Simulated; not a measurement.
A thermal frame of Li3OCl (antiperovskite; a metastable compound), cell Li24Cl8O8, with the crystal as the starting point [in the run: it stayed crystalline; mean temperature 511 K (target 500 K); density 1.96 g/cm³, volume +2 % from the start crystal's; mean pressure -0.4 GPa against a target of 0], from MD with r2SCAN at 500 K. Computed with r2SCAN (plane waves, PAW).

| Item | Value |
|---|---|
| plane-wave cutoff | 500 eV |
| k-points | Γ only |
| Fermi-Dirac width | 0.043 eV |
| spin | not polarised; no spin-orbit coupling |

A check of the k-sampling: on the last frame of the same run a denser mesh moved the r2SCAN forces by 0.027 eV/Å rms, the static pressure by -0.68 GPa and the free energy by -21 meV/atom.

```xyz
40
Lattice="7.8804 0.0000 0.0000 0.0000 7.8804 0.0000 0.0000 0.0000 7.8804" Properties=species:S:1:pos:R:3 pbc="T T T"
O      1.7597     1.7987     2.2237
Cl    -0.0205    -0.1975     0.0993
Li     1.8191     1.9059     0.2573
Li     1.7079     0.0183     2.2014
Li    -0.0745     2.1446     1.9616
O      1.9052     1.9527     6.0409
Cl     0.2912    -0.2004     4.1388
Li     1.4192     1.9150     4.1511
Li     2.0175     0.0537     6.0551
Li     0.1591     1.9946     6.2177
O      1.9274     5.7948     2.0331
Cl    -0.1475     3.8159     0.2791
Li     1.8284     6.1760     0.0043
Li     1.8520     3.8942     1.7223
Li    -0.1770     5.9297     2.1952
O      1.9869     5.8970     6.0153
Cl    -0.0610     3.8805     3.7340
Li     2.0388     5.5779     3.9135
Li     2.0433     3.8842     5.7922
Li     0.0981     5.9409     5.9278
O      5.9421     1.8066     2.1447
Cl     3.6685    -0.0252     0.2167
Li     5.9856     1.7377     0.0237
Li     5.7740    -0.0761     2.0276
Li     3.9170     1.9593     2.2362
O      5.9757     2.0412     5.9663
Cl     3.9901    -0.1171     4.1706
Li     6.1270     2.3072     3.8996
Li     6.3146     0.0003     5.3727
Li     3.8740     2.0992     6.0384
O      5.7716     5.9303     2.0491
Cl     3.7270     3.7163     0.1684
Li     6.0889     5.9227    -0.0732
Li     5.6575     3.9094     1.9597
Li     3.8828     5.9809     2.1113
O      5.9807     5.9156     5.9428
Cl     3.8793     3.8481     4.0392
Li     5.7509     5.8067     4.1033
Li     5.8551     3.9627     5.9673
Li     3.7851     6.2421     5.8619
```

Question: Give the forces on all atoms (eV/Å), the Kohn-Sham gap at the supercell's Γ point.

Answer: 
```tsv
atom	Fx Fy Fz
O1	0.305 1.102 -0.602
Cl2	-0.126 0.400 -0.105
Li3	0.593 -0.233 -0.161
Li4	0.365 -0.731 -0.113
Li5	-0.157 -0.262 0.244
O6	0.118 0.341 -0.143
Cl7	-0.402 -0.049 -0.074
Li8	0.696 -0.087 -0.607
Li9	0.009 -0.107 -0.266
Li10	-1.325 0.153 0.169
O11	-0.219 0.323 0.081
Cl12	0.024 -0.038 -0.462
Li13	0.438 -0.530 0.612
Li14	0.094 0.285 0.438
Li15	0.386 -0.258 -0.164
O16	-0.301 -0.550 -0.354
Cl17	0.056 0.320 0.713
Li18	-0.190 0.513 -0.026
Li19	0.137 0.284 0.663
Li20	-0.148 -0.003 -0.109
O21	-0.480 0.468 -0.560
Cl22	0.255 0.159 -0.225
Li23	-0.322 0.164 -0.019
Li24	-0.063 0.197 0.119
Li25	-0.339 -0.326 -0.059
O26	0.433 -0.298 -0.258
Cl27	0.069 0.098 -0.248
Li28	-0.391 -0.514 0.707
Li29	-0.993 0.313 0.855
Li30	0.318 -0.389 -0.011
O31	0.374 -0.408 0.153
Cl32	0.388 -0.129 0.065
Li33	-0.371 0.155 0.361
Li34	0.197 0.199 -0.291
Li35	-0.374 0.049 -0.404
O36	0.093 -0.251 -0.147
Cl37	0.208 0.108 0.040
Li38	-0.080 -0.070 -0.524
Li39	0.062 -0.056 0.184
Li40	0.664 -0.343 0.527
```
- Kohn-Sham gap at the supercell's Γ point: 4.96 eV
